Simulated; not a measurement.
**Response to strain in GaN**

Start from GaN in the zinc blende structure (space group F-43m, No. 216; a = 4.549 Å). Axes: x, y, z lie along the cube axes.

Strains are applied to the cell and any free atomic positions relax; under biaxial strain the out-of-plane vector relaxes too.

Method: plane-wave PAW DFT at the PBE level (unnamed code 420 eV), without spin-orbit coupling.

Notes on the quantities. energy relative to the base: free energy F.

```csv
change,band gap,electron mass,space group,energy relative to the base
base,1.54 eV,0.14 mₑ (at Γ),F-43m (No. 216),0 meV/atom
"biaxial strain −1.06 %, plane normal [001], relaxed out of plane",1.57 eV,0.15 mₑ (at Γ),I-4m2 (No. 119),+2.1 meV/atom
"biaxial strain +0.59 %, plane normal [001], relaxed out of plane",1.47 eV,0.14 mₑ (at Γ),I-4m2 (No. 119),+0.6 meV/atom
uniaxial strain ε_xx = +0.53 %,1.50 eV,0.14 mₑ (at Γ),I-4m2 (No. 119),+0.3 meV/atom
uniaxial strain ε_xx = +1.91 %,1.39 eV,0.13 mₑ (at Γ),I-4m2 (No. 119),+3.4 meV/atom
tensor shear ε_xz = −3.02 %,1.28 eV,–,Imm2 (No. 44),+19 meV/atom
```

Masses are band curvatures over ±0.01 Å⁻¹ around the edge. Stability against distortions was not tested. This is not the structure that GaN has at room temperature and ambient pressure.
